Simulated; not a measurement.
Defect: interstitial H in TiO2 (Pbca), charge state +1. All values below come from PBE, PAW (plane waves to 420 eV).

Cell of 96 host sites held at the relaxed PBE lattice; the Γ point alone; Fermi-Dirac width 0.01 eV, spin-restricted; finite-size errors left in. No zero-point or tunnelling terms. The charge state is imposed; whether it is stable for some Fermi level was not computed. Sites that were not tried may lie lower.

Image 2 of the converged band (a direct jump of one H atom), 0.29 eV above the start, with the true forces in eV/Å:

```xyz
97
Lattice="10.340 0.000 0.000 0.000 9.258 0.000 0.000 0.000 11.008" Properties=species:S:1:pos:R:3:forces:R:3 pbc="T T T"
Ti     0.691     3.414     2.271    0.0126    0.0199    0.0174
Ti     0.708     3.387     7.753    0.0104    0.0236    0.0122
Ti     5.868     3.435     2.263   -0.0228   -0.0035    0.0014
Ti     5.897     3.424     7.734    0.0232    0.0291   -0.0135
Ti     4.446     5.829     3.233   -0.0076    0.0085    0.0010
Ti     4.475     5.791     8.727   -0.0132    0.0007    0.0098
Ti     9.636     5.834     3.235   -0.0248    0.0162    0.0002
Ti     9.602     5.809     8.742    0.0244   -0.0492    0.0154
Ti     1.868     5.774     4.980   -0.0188   -0.0523   -0.0564
Ti     1.843     5.761    10.461    0.0645    0.0868    0.1220
Ti     7.042     5.813     4.995   -0.0023    0.0043   -0.0045
Ti     7.036     5.821    10.507   -0.0046    0.0252   -0.0075
Ti     3.288     3.419     0.490   -0.0020    0.0161    0.0066
Ti     3.288     3.410     5.996   -0.0089    0.0158   -0.0097
Ti     8.433     3.449     0.505   -0.0577    0.0082   -0.0037
Ti     8.462     3.432     5.993    0.0104   -0.0102   -0.0021
Ti     3.292     1.200     3.246   -0.0288   -0.0233   -0.0070
Ti     3.349     1.192     8.780    0.0607    0.0421   -0.0505
Ti     8.449     1.192     3.246    0.0076   -0.0129   -0.0077
Ti     8.463     1.163     8.739   -0.0149   -0.0187    0.0149
Ti     1.852     8.104     2.246    0.0475   -0.0552   -0.0450
Ti     1.902     7.944     7.666    0.0703   -0.1041   -0.1969
Ti     7.049     8.058     2.273   -0.0149    0.0331   -0.0273
Ti     7.036     8.053     7.755    0.0016   -0.0051    0.0149
Ti     4.498     8.059     0.492   -0.1374   -0.0827    0.0016
Ti     4.473     8.064     5.983    0.0489    0.0408    0.0079
Ti     9.614     8.025     0.488    0.0220    0.0252   -0.0049
Ti     9.620     8.035     5.988   -0.0106    0.0185   -0.0024
Ti     0.699     1.176     5.031   -0.0024   -0.0189   -0.0002
Ti     0.654     1.227    10.564   -0.0791    0.0385    0.0596
Ti     5.876     1.194     5.006    0.0118   -0.0019   -0.0185
Ti     5.907     1.205    10.532    0.0104   -0.0723    0.0606
O      2.388     2.491     2.142   -0.0138    0.0041   -0.0050
O      2.393     2.462     7.661    0.0135   -0.0083    0.0089
O      7.558     2.490     2.154   -0.0007   -0.0016    0.0068
O      7.572     2.482     7.659    0.0087   -0.0046    0.0043
O      2.762     6.727     3.255   -0.0032   -0.0097    0.0773
O      2.744     6.637     8.727    0.0126    0.0384    0.0793
O      7.938     6.742     3.349   -0.0112   -0.0032    0.0000
O      7.922     6.734     8.841    0.0051    0.0017    0.0081
O      0.188     6.751     4.891    0.0015    0.0004    0.0062
O      0.143     6.733    10.388    0.0333    0.0107    0.0094
O      5.347     6.754     4.891   -0.0040    0.0095    0.0145
O      5.344     6.745    10.401    0.0145   -0.0048   -0.0091
O      4.975     2.500     0.583    0.0041   -0.0022    0.0000
O      4.980     2.491     6.091    0.0098   -0.0086   -0.0018
O     10.154     2.523     0.601   -0.0132   -0.0137    0.0136
O     10.156     2.489     6.104    0.0016   -0.0136   -0.0148
O      4.972     2.114     3.341    0.0140    0.0043    0.0122
O      4.981     2.104     8.835    0.0081    0.0064   -0.0129
O     10.149     2.116     3.350   -0.0046   -0.0025   -0.0007
O     10.214     2.037     8.839    0.0055   -0.0254    0.0291
O      0.175     7.106     2.125   -0.0010    0.0069    0.0099
O      0.179     7.101     7.642    0.0061   -0.0058   -0.0079
O      5.340     7.123     2.129   -0.0016    0.0030   -0.0049
O      5.346     7.119     7.651    0.0036   -0.0041    0.0061
O      2.679     7.335     0.302    0.2162   -0.3789    0.4673
O      2.758     7.132     6.064    0.0045    0.0101    0.0525
O      7.923     7.122     0.590    0.0011   -0.0089   -0.0032
O      7.931     7.122     6.093   -0.0137   -0.0086   -0.0037
O      2.397     2.111     4.896   -0.0134    0.0004    0.0062
O      2.384     2.103    10.384   -0.0077   -0.0381   -0.0218
O      7.565     2.114     4.907   -0.0104   -0.0063    0.0008
O      7.590     2.126    10.406    0.0039    0.0062    0.0043
O      4.217     0.091     4.684    0.0090   -0.0098    0.0201
O      4.291     0.110    10.188   -0.0211   -0.0297    0.0204
O      9.403     0.088     4.696    0.0000    0.0050   -0.0094
O      9.400     0.086    10.193    0.0075    0.0151    0.0139
O      0.868     9.207     0.893    0.0371   -0.0121   -0.0579
O      0.931     9.163     6.374   -0.0077    0.0207   -0.0045
O      6.130     9.167     0.828   -0.0048    0.0006    0.0022
O      6.099     9.154     6.324   -0.0129    0.0029   -0.0143
O      3.509     9.140     1.935    0.0255    0.0292    0.0029
O      3.476     9.153     7.448   -0.0183   -0.0053    0.0156
O      8.676     9.140     1.950   -0.0003    0.0131    0.0112
O      8.695     9.137     7.435   -0.0056    0.0077    0.0136
O      1.630     0.071     3.585    0.0025    0.0126    0.0065
O      1.811    -0.229     9.394   -0.0554   -0.0118    0.0209
O      6.799     0.085     3.578   -0.0021    0.0063    0.0065
O      6.823     0.088     9.071    0.0074    0.0015   -0.0054
O      1.649     4.561     0.825   -0.0141   -0.0480   -0.0033
O      1.637     4.519     6.316    0.0036   -0.0018   -0.0033
O      6.798     4.525     0.812    0.0064   -0.0003    0.0006
O      6.803     4.517     6.313   -0.0015    0.0030   -0.0003
O      3.523     4.720     4.686    0.0057   -0.0121    0.0079
O      3.525     4.720    10.198    0.0087   -0.0278   -0.0165
O      8.697     4.721     4.696    0.0018   -0.0019   -0.0007
O      8.684     4.719    10.194    0.0082   -0.0078    0.0092
O      0.940     4.712     3.573    0.0098   -0.0132   -0.0025
O      0.923     4.686     9.075    0.0091    0.0115    0.0039
O      6.116     4.717     3.563    0.0032   -0.0070   -0.0027
O      6.112     4.700     9.064    0.0091   -0.0071   -0.0115
O      4.220     4.519     1.933    0.0009   -0.0135   -0.0040
O      4.225     4.501     7.430    0.0035    0.0118    0.0116
O      9.390     4.519     1.946    0.0014   -0.0066   -0.0105
O      9.386     4.495     7.448   -0.0037    0.0154    0.0009
H      2.161     8.411    10.152   -0.2578    0.5635   -0.6399
```
